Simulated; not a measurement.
Relaxed 32-atom cells of (Al,Ga)N in the zinc blende type, of low symmetry and near-random order, with the end members in the same type and cell. The zinc blende type need not be the stable form of AlN and GaN, so that mixing against the stable forms can cost more. Left out are ordered and sheared cells and those that changed their type; one cell stands for each fraction.

Level of theory: PBE (plane waves to 420 eV, PAW). No spin–orbit coupling; PBE gaps are too small against experiment.

| cell | fraction of Ga | volume (Å³/atom) |
|---|---|---|
| AlN | 0 | 10.67 |
| Al3GaN4 | 0.2500 | 10.93 |
| Al5Ga3N8 | 0.3750 | 11.07 |
| AlGaN2 | 0.5000 | withheld |
| Al3Ga5N8 | 0.6250 | 11.34 |
| AlGa3N4 | 0.7500 | 11.48 |
| Al3Ga13N16 | 0.8125 | 11.55 |
| GaN | 1 | 11.77 |

Fit y = y0 + (y1 − y0) x − b x (1 − x), with y0 and y1 the end rows to the rows shown by least squares, with x the second column and y the third, and predict the withheld row.

The fit gives b = 0.07, with a root-mean-square miss of 0.002 on the rows shown. At x = 0.5000 it predicts 11.20; the run gives 11.20, a miss of 0.00.
